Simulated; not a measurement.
rock salt KCl, (001) cell, strained to PbTe (held in plane at the lattice of PbTe): strain +2.97 and +2.97 % in plane, -0.99 % along the normal after relaxing.

```
CELL_PARAMETERS angstrom
      4.64529     0.00000     0.00000
      0.00000     4.64529     0.00000
      0.00000     0.00000     6.31698
ATOMIC_POSITIONS crystal
  K  0.00000 0.00000 0.00000
  Cl 0.50000 0.50000 0.00000
  K  0.50000 0.50000 0.50000
  Cl 0.00000 0.00000 0.50000
```

Values marked by level come from PBE (plane waves to 420 eV, PAW); PBE with spin-orbit coupling (plane waves to 420 eV, PAW); HSE06 (plane waves to 420 eV, PAW); HSE06 with spin-orbit coupling (plane waves to 420 eV, PAW). Geometries and values that name no level are of the first. Values not marked SOC have no spin–orbit coupling; PBE gaps are too small against experiment. Its k-point mesh 7×7×5, Fermi–Dirac width 0.01 eV. HSE06 ran on meshes of its own (4×4×3); its edges and gaps are taken over the mesh and over extra points off it, mostly where PBE has its edges.

All levels ran on one geometry.

```csv
level,mesh,gap (eV),valence edge over the mean potential (eV),conduction edge (eV)
PBE,7×7×5,4.88,-1.89,3.00
HSE06,4×4×3,(withheld),(withheld),(withheld)
PBE+SOC,7×7×5,4.85,-1.85,3.00
HSE06+SOC,4×4×3,(withheld),(withheld),(withheld)
```

Problem. Complete the blanks.

Solution. 
- HSE06, gap (eV): 6.17
- HSE06, valence edge over the mean potential (eV): -2.87
- HSE06, conduction edge (eV): 3.30
- HSE06+SOC, gap (eV): 6.13
- HSE06+SOC, valence edge over the mean potential (eV): -2.83
- HSE06+SOC, conduction edge (eV): 3.30
